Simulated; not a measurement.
## F on the 1x1 (110) surface of zinc-blende GaAs (cut with top plane As + Ga), one in a 2x1 cell, started at the site 'top Ga'

All values below come from PBE (plane waves to 420 eV, PAW).

Slab: 21 atoms, 8.6 Å thick at the start under the adsorbate (thin: gaps and levels are the slab's own); k 3x4x1, smearing 0.01 eV, dipole-corrected; 8 atoms held, the rest relaxed; symmetry of the start imposed; spin-polarised, ending with about 0.8 μB a cell, a value that depends on the mesh; orders that need a larger cell were not tried, no spin-orbit, no U, no dispersion correction. The slab shows no gap over 0.04 eV on its mesh. At the end it is bonded to Ga. In PBE this state lies 0.07 eV over the lowest of the starts that converged ('bridge As-Ga (span 5.0 Å)').

```
Quantity                                                                                                                                         Result
--------------------------------------------------------------------------------------  ---------------------------------------------------------------
adsorption energy against ½ F2(g)                                                                                                              -2.60 eV
work function of the top face                                                                                                                   6.25 eV
change of the step from the bottom to the top vacuum level, against the clean slab                                                              1.18 eV
energy released by relaxation                                                                                                                   0.99 eV
height of the binding atom over the mean of the host atoms within 0.3 Å of the top one                                                          1.171 Å
nearest host atoms of the binding atom                                                                         Ga at 1.81 Å, As at 3.35 Å, As at 3.55 Å
largest move of a host atom                                                                                                                      0.53 Å
note                                                                                    in the relaxation the adsorbate left its starting site by 1.6 Å
cost                                                                                                                       very roughly 70 core-minutes
```

A negative adsorption energy means that the adsorbate is more stable on the surface than in its reference.
